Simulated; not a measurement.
Phonon-limited transport in metals: TiN (Fm-3m) under several functionals (unnamed code without spin-orbit coupling). The PBE cell:

```xyz
2
Lattice="0.0000 2.1233 2.1233 2.1233 0.0000 2.1233 2.1233 2.1233 0.0000" Properties=species:S:1:pos:R:3 pbc="T T T"
Ti     0.0000     0.0000     0.0000
N      2.1233     2.1233     2.1233
```

```tsv
Functional	cell relaxed with	volume (Å³/atom)	resistivity at 300 K	mean free path at 300 K	electron-phonon coupling λ	logarithmic mean phonon energy
LDA	LDA	9.07	13.0 μΩ·cm	4.7 nm	0.64	37 meV
PBE	PBE	9.57	16.5 μΩ·cm	3.8 nm	0.71	33 meV
```

Metals; harmonic phonons alone scatter; means over directions. The mean free path is weighted by the current that each state carries. Halving the electron mesh moves these values by up to 3 %; q meshes are mostly untested. Spin-orbit coupling is left out.
